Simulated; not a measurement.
The parent structure is Sc in the hcp (Mg type) structure (space group P6_3/mmc, No. 194; a = 3.319 Å, c = 5.166 Å). Axes: x lies along a and z along c of the hexagonal cell.

All numbers come from PBE, PAW, 420 eV (without spin-orbit coupling).

For the base:

| Item | Value |
|---|---|
| Pressure | 0.0 GPa |

The change: strain tensor (xx, yy, zz, yz, xz, xy) = (+0.19, +0.46, +0.98, +0.05, −0.35, −1.10) %, atoms relaxed at fixed cell.

Estimate the effect on the pressure and energy relative to the base.

The pressure (mean of the normal stresses, compression positive) goes from zero to -0.8 GPa; the energy goes up by 2.5 meV/atom.

Without a gap, meshes like the base's 16×16×9 leave anisotropic stresses uncertain by several tenths of a GPa, and small strain energies with them. Stability against distortions was not tested. The final runs are not spin-polarised.
